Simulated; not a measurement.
Input and output of a zone-centre phonon calculation for Sr4As2O (I4/mmm, 7 atoms in the cell).

Computed with LDA (PW92), default PAW files made with PBE (plane waves).

```xyz
7
Lattice="-2.4362 2.4362 8.1990 2.4362 -2.4362 8.1990 2.4362 2.4362 -8.1990" Properties=species:S:1:pos:R:3 pbc="T T T"
Sr     0.0000     0.0000    11.0409
Sr     0.0000     0.0000     5.3570
Sr     0.0000     2.4362     0.0000
Sr     2.4362     0.0000     0.0000
As     0.0000     0.0000    14.1706
As     0.0000     0.0000     2.2273
O      0.0000     0.0000     8.1990
```

Reference input (self-consistent single point, DFT, LDA (PW92), plane waves, default PAW files made with PBE): basis.ecutwfc = 420 eV; kpoints.mp_grid.grid = 5 5 5; hamiltonian.xc = lda; hamiltonian.pseudopotentials = {kind: paw} (the program's default PAW files); scf.occupations.method = fermi_dirac; scf.occupations.width = 0.02 eV. This run's input differs from it in these lines:

Input:
```diff
@@ -18,3 +18,3 @@
   mp_grid:
-    grid: [5, 5, 5]
+    grid: [3, 3, 3]
 hamiltonian:
@@ -25,8 +25,7 @@
   occupations:
-    method: fermi_dirac
-    width: 0.02
-output:
-  forces: true
-  eigenvalues: true
-  stress: true
+    method: fixed
+phonons:
+  method: dfpt
+  dielectric: true
+  rigid_motions: translations
```

Output, abridged:

```
SCF iter   1: F=—  HF=-23889.070412 eV  |F-HF|=—  |Δ(HF+E_count)|=         —  Δρ=8.69e-3  dr2=1.41e-1  ethr=1.77e-3  ⟨swp⟩=5.9  Hψ=2562  notcnv=0  defer=73
all-band conjugate gradients solve this SCF's bands
preconditioner: auto → Resta (q_TF=auto, 2.333 Å⁻¹)
SCF iter   2: F=—  HF=-23889.047992 eV  |F-HF|=—  |Δ(HF+E_count)|=   2.24e-2  Δρ=5.27e-3  dr2=3.38e-2  ethr=1.86e-4  ⟨swp⟩=2.9  Hψ=1231  notcnv=0  defer=83
   [... lines left out ...]
SCF iter   7: F=—  HF=-23889.040456 eV  |F-HF|=—  |Δ(HF+E_count)|=   1.18e-4  Δρ=6.60e-6  dr2=7.83e-8  ethr=6.49e-10  ⟨swp⟩=2.1  Hψ=1121  notcnv=0  defer=54
SCF iter   8: F=—  HF=-23889.040456 eV  |F-HF|=—  |Δ(HF+E_count)|=   2.58e-8  Δρ=1.85e-6  dr2=1.81e-8  ethr=1.03e-10  ⟨swp⟩=2.0  Hψ=1092  notcnv=0  defer=54
SCF iter   9: F=—  HF=-23889.040456 eV  |F-HF|=—  |Δ(HF+E_count)|=   2.63e-9  Δρ=5.30e-7  dr2=5.25e-10  ethr=2.38e-11  ⟨swp⟩=2.0  Hψ=1092  notcnv=0  defer=54
SCF iter  10: F=-23889.040456 eV  HF=-23889.040456 eV  |F-HF|=1.09e-11  |Δ(HF+E_count)|=  2.33e-10  Δρ=1.17e-7  dr2=2.52e-11  ethr=1.00e-12  ⟨swp⟩=19.7  Hψ=5418  notcnv=0
SCF 1 converged in 10 iterations: F = -23889.040456 eV  dr2 = 2.52e-11
DFPT response loops at q = (0, 0, 0) (fractional): preconditioner auto → Resta (q_TF=auto, 2.333 Å⁻¹)  ε∞=7.2 (no band partly filled) …
DFPT response loops at Γ: preconditioner auto → Resta (q_TF=auto, 2.333 Å⁻¹)  ε∞=7.2 (no band partly filled) …
── the response to a field inside a basis, on 8×8×10 k-points: an SCF that follows is theirs, and a resumed run solves both again ──
Crystal: 7 atoms, lattice volume = 194.640 Å³
   [... lines left out ...]
WARN: field response: ε∞ stands inside a basis, on 8×8×10 points …
Free energy (F): -23889.040456 eV
Fermi energy:    7.399572 eV
   [... lines left out ...]
        -63.75      1            11.1467
         40.62      1             6.9569
         63.87      1             0.3330
   [... 13 lines left out ...]
  optical modes at Γ + LO–TO along q̂ = [0.0000, 0.0000, 1.0000]:
      ω (cm⁻¹)  modes    IR ((D/Å)²/amu)
         40.62      2            13.9138
         58.69      1             1.8936
         65.30      2             0.0000
   [... 9 lines left out ...]
```

The run took 17 SCF iterations in all, over two self-consistent calculations, the first of which converged in 10.

Summary of the result:
Free energy E − TS (on the zero of these files): -23889.0405 eV
Top of the valence band (on the code's own zero): 7.40 eV
Gap on the k-point mesh: 1.17 eV
Zone-centre frequencies (cm⁻¹; negative means imaginary): -64, 0, 0, 0, 41, 41, 65, 65, 73, 84, 84, 85, 85, 116, 125, 145, 158, 158, 206, 312, 312
ε∞, solved inside a basis on 8×8×10 k-points rather than on the 3×3×3 mesh of the ground state (xx, yy, zz): 8.49, 8.49, 7.66
Born charges, solved in the same way (mean of the diagonal, e): Sr 2.43, Sr 2.43, Sr 2.40, Sr 2.40, As -3.26, As -3.26, O -3.14

The starting cell comes from a database of computed structures (which also holds hypothetical and non-ambient phases and stackings), without a prior relaxation at this level. Its lattice was rescaled by up to half a per cent. The frequencies listed for the zone centre hold no LO-TO term. The imaginary mode was found on a coarse 3×3×3 mesh in a cell not relaxed with LDA, so it does not by itself show that the crystal is unstable.

Cost on one core of a shared machine: roughly 10 min.
